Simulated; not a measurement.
A calculation on TaS2 (R3m, No. 160; start mp-10014; the 3R polytype, with trigonal-prismatic layers) returned lattice constant a 3.300 Å, lattice parameter c 17.876 Å, equilibrium volume per atom 18.74 Å³/atom.

Which level of theory produced these numbers?
(A) PBE
(B) PBE-D4
(C) PBE-D3(BJ)
(D) LDA

C, PBE-D3(BJ)

The others give: PBE 3.341 Å, 20.906 Å, 22.45 Å³/atom; LDA 3.269 Å, 17.719 Å, 18.22 Å³/atom; PBE-D4 3.311 Å, 18.197 Å, 19.20 Å³/atom.

Unless a cell is named, each level is at its own relaxed cell (LDA 18.22, PBE 22.45, PBE-D3(BJ) 18.74, PBE-D4 19.20 Å³/atom).

Caveats: the relaxation could not lower the start's symmetry, so the cell can be a saddle point above a distorted one (PBE, LDA, PBE-D4, PBE-D3(BJ)). The program's density-functional and Hartree–Fock values are scalar-relativistic unless marked +SOC, with PAW data made under PBE.

A start named mp-… is a Materials Project structure.
